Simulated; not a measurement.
**A computed series for Sb: thickness series**

Base system: Sb in the A7 type structure (space group R-3m, No. 166; a = 4.328 Å, c = 11.344 Å (hexagonal axes); layered).

Free-standing slabs (2 atom(s) a layer) normal to the stacking axis with 15 Å of vacuum; in-plane cell relaxed.

Levels (PAW): r2SCAN+rVV10 (500 eV, scalar-relativistic without spin-orbit coupling); HSE06 (420 eV, scalar-relativistic without spin-orbit coupling).

Band gaps by level, all at the geometries relaxed with r2SCAN+rVV10:

```csv
case,r2SCAN+rVV10,HSE06
base,zero,–
1 layer,1.50 eV,(withheld)
2 layers,0.22 eV,(withheld)
```

Q: Complete the table.

A: 
- 1 layer, HSE06: 1.75 eV
- 2 layers, HSE06: 0.38 eV

Single points use the geometry relaxed with r2SCAN+rVV10. HSE06 gaps are upper bounds (no full band path). With Sb present, leaving out spin-orbit coupling can change the band edges. Stability against distortions was not tested. The zero gap of bulk Sb is real: it is a semimetal, with overlapping bands. The small gap of two layers depends on the functional.
